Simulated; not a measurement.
Effect of uniaxial strain ε_zz = −3.00 % on Ta

Consider Ta in the bcc (W type) structure (space group Im-3m, No. 229; a = 3.320 Å; relaxed with 0.1 eV smearing). Axes: x, y, z lie along the cube axes.

Modification: the cell is compressed by 3.00 % along z with no lateral relaxation; the atoms relax in the strained cell.

All numbers come from an electronic-structure code, PBE, PAW, cutoff 420 eV, no spin-orbit coupling. k-mesh 28×28×28 (Γ-centred); smearing 0.1 eV (Fermi–Dirac).

The volume per atom falls by 0.549 Å³ (18.30 Å³ → 17.76 Å³) and the space group goes from Im-3m (No. 229) to I4/mmm (No. 139). The shortest interatomic distance decreases by 0.0285 Å (2.876 Å → 2.847 Å) and the energy rises by 14 meV/atom. The band gap remains zero and the stress (xx, yy, zz, yz, xz, xy; compression positive) is (5.2, 5.2, 8.6, 0.0, 0.0, 0.0) GPa.

Whether these cells are dynamically stable was not tested. The final runs are not spin-polarised.
